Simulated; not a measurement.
Base system: Mg3Sb2 (space group P-3m1, No. 164; a = 4.596 Å, c = 7.272 Å). Axes: x lies along a and z along c of the hexagonal cell.

Modification: tensor shear ε_xy = +0.46 % (engineering shear γ = 0.0092); the atoms relax in the strained cell.

Levels (PAW, earlier PAW set): PBE (420 eV, spin-orbit coupling left out); r2SCAN (500 eV, no spin-orbit coupling); HSE06 (420 eV, no spin-orbit coupling); PBE+SOC (420 eV, spin-orbit coupling included).

One geometry, relaxed with PBE, under each level:

| level | band gap | lowest conduction level above the VBM at special points | pressure |
|---|---|---|---|
| PBE | 0.12 eV | T₂ 0.33 eV; Z 0.38 eV; Y 0.44 eV; R₂ 0.44 eV | 0.01 GPa |
| r2SCAN | ? | ? | ? |
| HSE06 | ? | ? | – |
| PBE+SOC | zero | – | 0.0 GPa |

Q: Give the withheld r2SCAN and HSE06 results.

A: 
- r2SCAN, band gap: 0.55 eV
- r2SCAN, lowest conduction level above the VBM at special points: T₂ 0.73 eV; Z 0.78 eV; Y 0.84 eV; R₂ 0.87 eV
- r2SCAN, pressure: -0.83 GPa
- HSE06, band gap: 0.56 eV
- HSE06, lowest conduction level above the VBM at special points: T₂ 0.76 eV; Z 0.82 eV; Y 0.87 eV

Single points use the geometry relaxed with PBE. Their cutoffs differ, which shifts pressures a little. HSE06 gaps are upper bounds (no full band path). The spin-orbit shifts are approximate. Spin-orbit coupling, missing from the scalar runs, can matter with Sb. Whether these cells are dynamically stable was not tested. The zero or small gap of Mg3Sb2 can change with the level of theory. Labels are those of the standard path for the cell's own space group.
